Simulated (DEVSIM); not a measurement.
Device: Ru/ZrO2/p-GaAs capacitor, at 250 K.

Layer 1 from the left is ZrO2, thickness (nm) 9.10. Layer 2 from the left is GaAs, thickness (nm) 2400, Na (cm⁻³) 7.5e16.

Metal gate on the left, work function 4.7 eV. Fixed charge at the semiconductor interface 0 cm⁻² (in units of +e); interface traps 3e11 cm⁻² eV⁻¹, uniform in energy, neutral level at 0.5 of the gap above the valence band.

This is a model device: material constants are rounded textbook-type values typed into the input, and sizes, dopings and lifetimes were drawn at random. Values at 300 K; Nc and Nv go as T^1.5, mobilities as T to minus their exponent, the gap by Varshni's rule with the affinity fixed.

ZrO2: gap (eV) 5.7, affinity (eV) 2.6, permittivity 25. GaAs: gap (eV) 1.424, affinity (eV) 4.07, permittivity 12.9, Nc (cm⁻³) 4.7e17, Nv (cm⁻³) 9e18, Varshni α (eV/K) 0.000541, Varshni β (K) 204.

Model (solved in DEVSIM): 1D Poisson equation in equilibrium, Boltzmann statistics, complete ionisation; no quantum confinement or tunnelling. Metal contacts follow the ideal Schottky-Mott rule: no Fermi-level pinning, no interface dipoles.

What does the simulation give for the minimum of the low-frequency capacitance, the threshold voltage (band bending 2φF)?

minimum of the low-frequency capacitance 0.119 μF/cm²; threshold voltage (band bending 2φF) 0.69 V.
